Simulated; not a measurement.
Start from HgSe in the zinc blende structure (space group F-43m, No. 216; a = 6.2600 Å). Axes: x, y, z lie along the cube axes.

The values are results of DFT with PBE, PAW potentials and a 420 eV plane-wave cutoff, no spin-orbit coupling, not measurements.

Strains are applied to the cell and any free atomic positions relax; under stress the whole cell relaxes.

One change was made to it. Results:

| quantity | base | after |
|---|---|---|
| energy relative to the base (free energy F) | 0 meV/atom | +3.9 meV/atom |
| volume per atom | 30.66 Å³ | 30.86 Å³ |
| band gap | zero | zero |

Question: Which of these changes matches the shifts?
(A) isotropic strain −1.18 %
(B) uniaxial stress, 1 GPa tension along x
(C) tensor shear ε_xz = +0.93 %

Answer: B, uniaxial stress, 1 GPa tension along x. For comparison, the energy relative to the base in the other runs: isotropic strain −1.18 % gives +5.4 meV/atom; tensor shear ε_xz = +0.93 % gives +0.7 meV/atom.

Spin-orbit coupling, missing from the scalar runs, can matter with Hg. Stability under load was not tested beyond the relaxation. The final runs are not spin-polarised. Gaps under 0.05 eV, about the width of the smearing, are given as zero. A zero or small gap of HgSe can be the functional's error rather than a property of the material.
